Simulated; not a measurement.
Subject: the strain energy of Si, cell A over cell B. The value is E(A) − E(B), in meV per atom.

A: Si (diamond structure strained to Imma symmetry, not the high-pressure Imma phase), 4 atoms in the cell, lattice held at the given values, k-point mesh 5×7×8 on the run's own vectors.
```
Si
1.0
    5.74450     0.00000     0.00000
    0.00000     4.06197     0.00000
    0.00000     0.00000     3.63072
Si
4
Cartesian
  0.03647   0.00000   0.00000
  1.39966   2.03099   0.00000
  2.90872   2.03099   1.81536
  4.27191   4.06197   1.81536
```

B: Si (diamond, Fd-3m), 2 atoms in the cell, k-point mesh 10×10×10 on the run's own vectors.
```
CELL_PARAMETERS angstrom
      0.00000     2.73485     2.73485
      2.73485     0.00000     2.73485
      2.73485     2.73485     0.00000
ATOMIC_POSITIONS crystal
  Si 0.75000 0.75000 0.75000
  Si 0.50000 0.50000 0.50000
```

Plane-wave PAW calculations with the program, its PAW set soft_1, cutoff 420 eV, 500 eV for r2SCAN. The structures are at rest with PBE, within the held lattices; other levels are single points on them. HSE06 runs on coarser k-point meshes, mended by the PBE difference between the two meshes. Neutral cells; Fermi-Dirac smearing of at most 0.05 eV in the solids, energies taken to zero width. The lattices are those relaxed with PBE or held as stated, so at other levels the solids can be strained, which adds to the spread. A dispersion term (D3(BJ), or D4 for r2SCAN) was computed beside these levels and is taken off wherever the name lacks it. Space groups of crystals are read within 0.01 Å. Static lattices, no vibrational contributions. No phonons were computed, so the higher form may be unstable once its symmetry is let go.

Q: What value does PBE give?

A: 83 meV/atom for A less B, so Si (diamond, Fd-3m) (B) lies lower.

Q: List the value at the remaining levels and say how far they part.

A: 
```tsv
Functional	value (meV/atom)	less PBE
r2SCAN	96	13
HSE06	98	15
```

The levels shown span 15 meV/atom, from PBE (83) to HSE06 (98).
